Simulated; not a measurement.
rock salt MgO, (001) cell, strained to ZnO -2.0% (held in plane at the lattice of ZnO strained by -2 %): strain -0.24 and -0.24 % in plane, +0.16 % along the normal after relaxing.

```xyz
4
Lattice="3.0005 0.0000 0.0000 0.0000 3.0005 0.0000 0.0000 0.0000 4.2605" Properties=species:S:1:pos:R:3 pbc="T T T"
Mg     0.0000     0.0000     0.0000
O      1.5003     1.5003     0.0000
Mg     1.5003     1.5003     2.1303
O      0.0000     0.0000     2.1303
```

Methods: PBE (plane waves to 420 eV, PAW); r2SCAN (plane waves to 500 eV, PAW); PBE with spin-orbit coupling (plane waves to 420 eV, PAW); HSE06 (plane waves to 420 eV, PAW); HSE06 with spin-orbit coupling (plane waves to 420 eV, PAW). Geometries and values that name no level are of the first. Values not marked SOC have no spin–orbit coupling; PBE gaps are too small against experiment. Its k-point mesh 10×10×7, Fermi–Dirac width 0.01 eV. HSE06 ran on meshes of its own (7×7×5, 6×6×4); its edges and gaps are taken over the mesh and over extra points off it, mostly where PBE has its edges.

All levels ran on one geometry.

```
level         mesh  gap (eV)  valence edge over the mean potential (eV)  conduction edge (eV)
---------  -------  --------  -----------------------------------------  --------------------
PBE        10×10×7      4.49                                       4.92                  9.40
r2SCAN     10×10×7      5.36                                       4.50                  9.86
HSE06        7×7×5       ___                                        ___                   ___
PBE+SOC    10×10×7      4.48                                       4.93                  9.40
HSE06+SOC    6×6×4       ___                                        ___                   ___
```

Problem. What belongs in the gaps?

Solution. 
- HSE06, gap (eV): 6.20
- HSE06, valence edge over the mean potential (eV): 3.67
- HSE06, conduction edge (eV): 9.87
- HSE06+SOC, gap (eV): 6.19
- HSE06+SOC, valence edge over the mean potential (eV): 3.69
- HSE06+SOC, conduction edge (eV): 9.87
